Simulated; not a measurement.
Start from GeS in the GeS type structure (space group Pnma, No. 62; a = 10.6609 Å, b = 3.6812 Å, c = 4.3557 Å; layered, stacked along the Cartesian x axis). Axes: x, y, z lie along a, b, c of the conventional cell.

Structures relaxed with DFT with PBE-D3(BJ), PAW potentials and a 420 eV plane-wave cutoff, without spin-orbit coupling.

Base:

Simulated powder pattern, Cu Kα1, λ = 1.54056 Å (kinematic, ideal powder, no thermal factors, no anomalous dispersion; the 8 strongest lines at most, above 2 %, up to 2θ = 90°):

```csv
2θ (°),I/Imax (%),hkl
26.40,71,(201)
29.46,32,(210)
31.80,47,(011)
32.92,100,(111)
33.60,64,(400)
40.89,29,(311)
46.93,31,(411)
53.92,27,(511)
```

After one change:

Simulated powder pattern, Cu Kα1, λ = 1.54056 Å (kinematic, ideal powder, no thermal factors, no anomalous dispersion; the 8 strongest lines at most, above 2 %, up to 2θ = 90°):

| 2θ (°) | I/Imax (%) |
|---|---|
| 25.40 | 59 |
| 27.49 | 49 |
| 29.49 | 51 |
| 31.83 | 67 |
| 32.52 | 98 |
| 33.38 | 68 |
| 33.68 | 100 |
| 49.48 | 36 |

Task: Which change produced these results?
A. uniaxial strain ε_zz = +2.26 %
B. uniaxial strain ε_yy = +0.51 %
C. tensor shear ε_yz = −1.11 %
D. tensor shear ε_xz = −3.96 %

Result: D, tensor shear ε_xz = −3.96 %. Its volume per atom is 21.33 Å³ against 21.37 Å³, and its space group is P2_1/m (No. 11).

Whether these cells are dynamically stable was not tested. The D3 term's C6 switches between coordination references near this geometry, which can add small steps to energies.
